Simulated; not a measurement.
Point defects in PbTe

Base system: a 16-atom supercell of PbTe in the rock salt structure (space group Fm-3m, No. 225) at its relaxed geometry.

```yaml
crystal:
  lattice:
    - [0.00000, 6.56940, 6.56940]
    - [6.56940, 0.00000, 6.56940]
    - [6.56940, 6.56940, 0.00000]
  atoms:
    - { symbol: Te, position: [0.00000, 0.00000, 0.00000] }
    - { symbol: Te, position: [0.00000, 0.00000, 0.50000] }
    - { symbol: Te, position: [0.00000, 0.50000, 0.00000] }
    - { symbol: Te, position: [0.00000, 0.50000, 0.50000] }
    - { symbol: Te, position: [0.50000, 0.00000, 0.00000] }
    - { symbol: Te, position: [0.50000, 0.00000, 0.50000] }
    - { symbol: Te, position: [0.50000, 0.50000, 0.00000] }
    - { symbol: Te, position: [0.50000, 0.50000, 0.50000] }
    - { symbol: Pb, position: [0.25000, 0.25000, 0.25000] }
    - { symbol: Pb, position: [0.25000, 0.25000, 0.75000] }
    - { symbol: Pb, position: [0.25000, 0.75000, 0.25000] }
    - { symbol: Pb, position: [0.25000, 0.75000, 0.75000] }
    - { symbol: Pb, position: [0.75000, 0.25000, 0.25000] }
    - { symbol: Pb, position: [0.75000, 0.25000, 0.75000] }
    - { symbol: Pb, position: [0.75000, 0.75000, 0.25000] }
    - { symbol: Pb, position: [0.75000, 0.75000, 0.75000] }
```

One neutral defect a cell, atoms relaxed at fixed cell.

The values are results of PBE, no spin-orbit coupling, earlier PAW set, not measurements.

| variant | largest displacement of a host atom from its site in the perfect cell | pressure |
|---|---|---|
| perfect supercell | – | 0.0 GPa |
| Sn on a Pb site, symmetric start | 0.04 Å | -0.3 GPa |
| Li interstitial (started 2.32 Å from the nearest host atom) | 0.26 Å | 0.9 GPa |
| Pb vacancy | ? | ? |
| Te interstitial (started 2.57 Å from the nearest host atom), symmetric start | 0.67 Å | 4.3 GPa |

Q: Complete the table.

A: 
- Pb vacancy, largest displacement of a host atom from its site in the perfect cell: 0.06 Å
- Pb vacancy, pressure: -1.0 GPa

PbTe itself is non-magnetic. The cell is small, so the values are those of an ordered compound at a high defect concentration; dilute-limit values will differ. The mesh was chosen for an insulator and is coarse for defects that leave the cell without a gap, as the Li interstitial (a donor) and the Pb vacancy (an acceptor) do. Defects with a symmetric start kept the site's symmetry and may sit on a saddle; the others started slightly shaken. Starting moments died away, wholly or in part, for Sn on a Pb site, Li interstitial (started 2.32 Å from the nearest host atom), Pb vacancy and Te interstitial (started 2.57 Å from the nearest host atom); another magnetic solution may exist.
